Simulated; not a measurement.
A computed series for BaF2: thickness series

The reference is BaF2 in the fluorite structure (space group Fm-3m, No. 225).

```
BaF2
1.0
    0.00000     3.06871     3.06871
    3.06871     0.00000     3.06871
    3.06871     3.06871     0.00000
Ba F
1 2
Direct
  0.00000   0.00000   0.00000
  0.25000   0.25000   0.25000
  0.75000   0.75000   0.75000
```

Cartesian axes are those of the cell as printed.

Free-standing slabs (3 atom(s) a layer) normal to [111] with 15 Å of vacuum; in-plane cell held at bulk.

Method: PBEsol, no spin-orbit coupling.

```csv
case,band gap,change of the spacing d12 from its bulk value of 0.886 Å,smallest direct gap,shortest interatomic distance
base,6.83 eV,–,6.95 eV,2.658 Å
1 layer,5.88 eV,-6.4 %,–,2.639 Å
2 layers,…,…,6.34 eV,…
3 layers,6.31 eV,-10.1 %,6.34 eV,2.622 Å
4 layers,6.35 eV,-10.0 %,6.38 eV,2.615 Å
5 layers,6.36 eV,-10.0 %,6.39 eV,2.617 Å
6 layers,6.37 eV,-10.0 %,6.40 eV,2.618 Å
```

Question: Complete the table.

Answer: 
- 2 layers, band gap: 6.25 eV
- 2 layers, change of the spacing d12 from its bulk value of 0.886 Å: -10.2 %
- 2 layers, shortest interatomic distance: 2.582 Å

No phonon test of stability was made.
